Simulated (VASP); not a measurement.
## Li2Se: stress against strain

Li2Se (antifluorite, Fm-3m, 18.000 Å³/atom and stress up to 0.05 GPa in the relaxed cell, cube axes along x, y and z) under a strain ε along a cube axis (axis z), the other axes held. PBE in VASP (plane waves, PAW), 600 eV, 10×10×10 Γ-centred mesh, Gaussian smearing 0.05 eV; ions are relaxed, or left where forces stay under 0.02 eV/Å, within the symmetry of each cell. Stress is positive for a compressed cell.

Here s stands for strain and y for stress zz.

```csv
strain (%),stress zz (GPa)
-3.00,?
-1.50,1.07
-1.00,0.73
-0.50,0.38
0.00,0.05
0.50,-0.29
1.00,-0.62
1.50,-0.94
```

Fit y of the 7 rows that show it with a straight line. Means: s 0, y 0.054. About the means, the sum of products is -4.7000 and the sum of squares of s is 7.0000; the slope is their ratio. Least squares gives y = 0.054 - 0.6714·s. Residuals (row less fit): 0.009, 0.005, -0.010, -0.004, -0.008, -0.003, 0.013; standard error 0.010 (degrees of freedom: 5). The slope gives the elastic constant C11 = 67.1 ± 0.4 GPa (± standard error of the fit, which holds the terms cut off).

What does the fit predict for y at s = -3.00, and how far is the calculated value from it?

y = 0.054 - 0.6714 × (-3.0) = 2.068 GPa. The calculation gives 2.14 GPa, 0.072 GPa above the prediction (2.3 % of the range of y in the table). The row lies outside the fitted rows, so this is an extrapolation. From the scatter of the fitted rows alone, a prediction at this place has a standard error of 0.015 GPa, so the miss is 4.8 times that.

A polynomial of degree 2 through the 12 other runs of the series gives 2.14 there, so most of the miss is curvature that the fit leaves out. Rows are the converged runs of the series near zero and its far end, less any whose ions stayed unrelaxed beside relaxed ones; series whose fitted rows scatter by over a few per cent of the range, as at a crossing or softening among them, aren't shown in this form. Most that stay on the fit to the last digits aren't either.
